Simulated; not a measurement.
The starting structures come from a database of crystals and need not be the phases stable at ambient conditions.

 Where the default PAW files enter, the runs use the earlier of the program's two default sets.

# Evanescent states of CsGeBr3 (R3m, not sure to be the ambient phase, 5 atoms a cell, 36.4 Å³ an atom) along the normal of (101)

Method: r2SCAN (plane waves, PAW).

No gap correction and no spin-orbit coupling; mid-gap values are interpolated between computed energies.

Energies count from the valence-band top; κ is the least over a 6×6 mesh across the current.

```tsv
E (eV)	κ (1/Å)	where
0.04	0.044	off Γ
0.14	0.071	off Γ
0.23	0.087	off Γ
0.32	0.097	off Γ
0.41	0.104	off Γ
0.49	0.108	off Γ
0.58	0.111	off Γ
0.68	0.111	off Γ
0.77	0.111	off Γ
0.85	0.109	off Γ
0.94	0.106	off Γ
1.03	0.101	off Γ
1.12	0.095	off Γ
1.22	0.087	off Γ
1.30	0.076	off Γ
1.40	0.060	off Γ
```

**Question.** How thick must the barrier be to attenuate the transmission by 10^8 when the electrodes' Fermi level lies at 0.23 eV, and what attenuation does that film give at 0.77 eV?

**Answer.** d = 8 ln 10 / (2 × 0.087) = 105.9 Å. At 0.77 eV it gives 8 × 0.111/0.087 = 10.2 decades.
